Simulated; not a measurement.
We look at the energy of one form of C over another. The value is E(A) − E(B), in meV per atom.

A: C (sp3 polytype, P6₃/mmc), 24 atoms in the cell; this is a structure built by hand that this text hasn't matched to a measured one, k-point mesh 15×15×2 on the run's own vectors.
```
CELL_PARAMETERS angstrom
      2.52301     0.00000     0.00000
     -1.26151     2.18499     0.00000
      0.00000     0.00000    24.80176
ATOMIC_POSITIONS crystal
  C  0.00000 0.00000 0.78165
  C  0.33333 0.66667 0.80257
  C  0.33333 0.66667 0.86488
  C  0.66667 0.33333 0.88568
  C  0.66667 0.33333 0.94803
  C  0.00000 0.00000 0.96882
  C  0.00000 0.00000 0.03118
  C  0.33333 0.66667 0.05197
  C  0.33333 0.66667 0.11432
  C  0.66667 0.33333 0.13512
  C  0.66667 0.33333 0.19743
  C  0.00000 0.00000 0.21835
  C  0.00000 0.00000 0.28165
  C  0.66667 0.33333 0.30257
  C  0.66667 0.33333 0.36488
  C  0.33333 0.66667 0.38568
  C  0.33333 0.66667 0.44803
  C  0.00000 0.00000 0.46882
  C  0.00000 0.00000 0.53118
  C  0.66667 0.33333 0.55197
  C  0.66667 0.33333 0.61432
  C  0.33333 0.66667 0.63512
  C  0.33333 0.66667 0.69743
  C  0.00000 0.00000 0.71835
```

B: C (sp3 polytype, P6₃/mmc), 60 atoms in the cell; this is a structure built by hand that this text hasn't matched to a measured one, k-point mesh 15×15×1 on the run's own vectors.
```
CELL_PARAMETERS angstrom
      2.52450     0.00000     0.00000
     -1.26225     2.18628     0.00000
      0.00000     0.00000    61.91864
ATOMIC_POSITIONS crystal
  C  0.00000 0.00000 0.00018
  C  0.33333 0.66667 0.00856
  C  0.33333 0.66667 0.03351
  C  0.66667 0.33333 0.04184
  C  0.66667 0.33333 0.06682
  C  0.00000 0.00000 0.07514
  C  0.00000 0.00000 0.10012
  C  0.33333 0.66667 0.10845
  C  0.33333 0.66667 0.13342
  C  0.66667 0.33333 0.14175
  C  0.66667 0.33333 0.16673
  C  0.00000 0.00000 0.17506
  C  0.00000 0.00000 0.20003
  C  0.33333 0.66667 0.20836
  C  0.33333 0.66667 0.23334
  C  0.66667 0.33333 0.24166
  C  0.66667 0.33333 0.26664
  C  0.00000 0.00000 0.27497
  C  0.00000 0.00000 0.29994
  C  0.33333 0.66667 0.30827
  C  0.33333 0.66667 0.33325
  C  0.66667 0.33333 0.34158
  C  0.66667 0.33333 0.36655
  C  0.00000 0.00000 0.37488
  C  0.00000 0.00000 0.39986
  C  0.33333 0.66667 0.40818
  C  0.33333 0.66667 0.43316
  C  0.66667 0.33333 0.44149
  C  0.66667 0.33333 0.46644
  C  0.00000 0.00000 0.47482
  C  0.00000 0.00000 0.50018
  C  0.66667 0.33333 0.50856
  C  0.66667 0.33333 0.53351
  C  0.33333 0.66667 0.54184
  C  0.33333 0.66667 0.56682
  C  0.00000 0.00000 0.57514
  C  0.00000 0.00000 0.60012
  C  0.66667 0.33333 0.60845
  C  0.66667 0.33333 0.63342
  C  0.33333 0.66667 0.64175
  C  0.33333 0.66667 0.66673
  C  0.00000 0.00000 0.67506
  C  0.00000 0.00000 0.70003
  C  0.66667 0.33333 0.70836
  C  0.66667 0.33333 0.73334
  C  0.33333 0.66667 0.74166
  C  0.33333 0.66667 0.76664
  C  0.00000 0.00000 0.77497
  C  0.00000 0.00000 0.79994
  C  0.66667 0.33333 0.80827
  C  0.66667 0.33333 0.83325
  C  0.33333 0.66667 0.84158
  C  0.33333 0.66667 0.86655
  C  0.00000 0.00000 0.87488
  C  0.00000 0.00000 0.89986
  C  0.66667 0.33333 0.90818
  C  0.66667 0.33333 0.93316
  C  0.33333 0.66667 0.94149
  C  0.33333 0.66667 0.96644
  C  0.00000 0.00000 0.97482
```

Plane-wave PAW calculations with the program, its PAW set soft_1, cutoff 420 eV, 500 eV for r2SCAN. The structures are at rest with PBE; other levels are single points on them. HSE06 runs on coarser k-point meshes, mended by the PBE difference between the two meshes. Neutral cells; Fermi-Dirac smearing of at most 0.05 eV in the solids, energies taken to zero width. The lattices are those relaxed with PBE, so at other levels the solids can be strained, which adds to the spread. Larger cells are relaxed from a start prepared with the learned potential CHGNet, on a coarser mesh till forces fall under 0.03 eV/Å, which some starts already meet. A dispersion term (D3(BJ), or D4 for r2SCAN) was computed beside these levels and is taken off wherever the name lacks it. Space groups of crystals are read within 0.01 Å. Static lattices, no vibrational contributions. Cells are local rest points, mostly with their start's symmetry.

Problem. Give the value at the level r2SCAN.

Solution. 2 meV/atom for A less B, too close to call.

Problem. How does the value move with the functional?

Solution. 
```
Functional  value (meV/atom)  less r2SCAN
----------  ----------------  -----------
PBE                        2            0
HSE06                      2            0
```

The levels shown span only 0 meV/atom, too little to tell them apart.
